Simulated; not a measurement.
The starting structures come from a database of crystals and need not be the phases stable at ambient conditions.

By PBEsol, the system below comes out a metal.

Consider the following.

```
CELL_PARAMETERS angstrom
      5.70249     0.00000     0.00000
      0.00000     5.99056     0.00000
      2.85125     0.00000     1.64617
ATOMIC_POSITIONS crystal
  V  0.00000 0.00000 0.00000
  Se 0.33333 0.73728 0.00000
  Se 0.66667 0.26272 0.00000
```

Space group of this cell: P-3m1, CdI2 type. The cell was relaxed by PBE-D3(BJ); by PBEsol its mean pressure is -1.0 GPa.

Signs of the converged moments (0: under 0.4 μB), in the order of the atoms: 0 0 0.

The current flows along the normal of the first two printed cell vectors, the (110) plane of the conventional cell. No spin-orbit coupling; the value is a mean over 0.1 eV about the Fermi level. The run is spin-polarised and started from a moment of 2 μB on V, which was lost: the converged state is non-magnetic, and was not compared with magnetic ones.

Question: Give the ballistic conductance per area that the program with PBEsol yields.

Answer: 0.64 × 10¹⁵ S/m² for both spins.
